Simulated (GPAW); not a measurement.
# Parameter sweep on NbN (Fm-3m, 2 atoms in the cell)

```
NbN
1.0
    0.00000     2.18839     2.18839
    2.18839     0.00000     2.18839
    2.18839     2.18839     0.00000
Nb N
1 1
Cartesian
  2.18839   2.18839   2.18839
  0.00000   0.00000   0.00000
```

Base run A: PBE, GPAW PAW datasets PBE (gpaw-data 1.0.1) (GPAW), self-consistent single point.

Its settings: mode = pw; ecut = 900 eV; xc = PBE; kpts = 9 9 9; mesh shift (steps) = 0 0 0; occupations.name = methfessel-paxton; occupations.width = 0.1 eV; occupations.order = 1; nbands = -10; convergence.forces = 0.001 eV/Å; symmetry.symmorphic = false; symmetry.tolerance = 0.0005; maxiter = 100.

The starting cell comes from a database of computed structures (which also holds hypothetical and non-ambient phases and stackings), without a prior relaxation at this level. Its lattice was rescaled by a random factor within 2.5 % of one. Spin polarisation is off.

ΔF is the free energy per atom less that of run A. 

```csv
run,"kpts, occupations.width",ΔF (meV/atom),TS (meV/atom),k-points
A,"9 9 9, 0.1 eV",0.00,0.9,35
B,"6 6 6, 0.03 eV",27.7,0.2,16
C,"6 6 6, 0.1 eV",27.5,-0.3,16
D,"6 6 6, 0.3 eV",28.1,-0.7,16
E,"7 7 7, 0.03 eV",-5.0,0.2,20
F,"7 7 7, 0.1 eV",-5.7,0.9,20
G,"7 7 7, 0.3 eV",-7.7,3.2,20
H,"9 9 9, 0.03 eV",0.74,0.3,35
I,"9 9 9, 0.3 eV",-1.64,1.8,35
J,"10 10 10, 0.03 eV",-0.91,-0.1,47
K,"10 10 10, 0.1 eV",-1.32,1.4,47
L,"10 10 10, 0.3 eV",-3.8,1.5,47
```

Run L against A: The free energy drops by 3.8 meV/atom.

Run E against A: The free energy goes down by 5.0 meV/atom.
